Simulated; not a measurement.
Take AlN in the zinc blende structure (space group F-43m, No. 216; a = 4.403 Å) as the base. Axes: x, y, z lie along the cube axes.

Level of theory: PBE, PAW, cutoff 420 eV, no spin-orbit coupling.

Base values:

The valence-band top at Γ comes out as 0.00, 0.00, 0.00 eV and the band gap is 3.31 eV.

Modification: tensor shear ε_xy = +1.14 % (engineering shear γ = 0.0228), atoms relaxed at fixed cell.

Q: What does the calculation give for the valence-band top at Γ and band gap after the change?

A: The valence-band top at Γ (three highest levels, from the VBM) changes from 0.00, 0.00, 0.00 eV to 0.00, -0.10, -0.19 eV; the band gap shrinks by 0.11 eV (3.31 eV → 3.20 eV).

The cells carry an imposed strain or load. No phonon test of stability was made. This is not the structure that AlN has at room temperature and ambient pressure.
